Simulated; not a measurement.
**Surface energy of the Os(0001) slab, the mean of its two faces: levels of theory**

This concerns the surface energy of the Os(0001) slab, the mean of its two faces. Reaction: 8 Os (hcp) → cell A.

A: a slab of Os (hcp, P6₃/mmc) cut along (0001), 8 atoms, hexagonal cell of 2.75 Å (6.6 Å²), symmetry P-3m1, 15.1 Å thick under 16 Å of vacuum, in-plane vectors held at the crystal's; planes from bottom to top: Os × 8; all atoms within 0.5 Å of the crystal's sites, so no reconstruction; spin state with PBE: run without spin.

The program with PAW potentials; structures come from PBE relaxations, nuclei static, no net charge. The program runs with its default PAW set. Other levels take these structures. The lattices are those relaxed with PBE, so at other levels the solids can be strained, which adds to the spread. A dispersion term (D3(BJ), or D4 for r2SCAN) was computed beside these levels and is taken off wherever the name lacks it. Spin-orbit coupling is left out.

```json
[
 {"Functional": "PBE", "value (J/m²)": "3.00"},
 {"Functional": "PBE+D3(BJ)", "value (J/m²)": "3.88"},
 {"Functional": "LDA", "value (J/m²)": "?"},
 {"Functional": "PBEsol", "value (J/m²)": "3.43"},
 {"Functional": "RPBE", "value (J/m²)": "2.78"},
 {"Functional": "r2SCAN+D4", "value (J/m²)": "3.54"}
]
```

Problem. Fill in the missing entries.

Solution. 
- LDA, value (J/m²): 3.57

The levels span 1.10 J/m², from RPBE (2.78) to PBE+D3(BJ) (3.88).

Rough cost of one single point on cell A, against PBEsol's on the same shared machine and with each level's own mesh and cutoff: r2SCAN about 2 times.
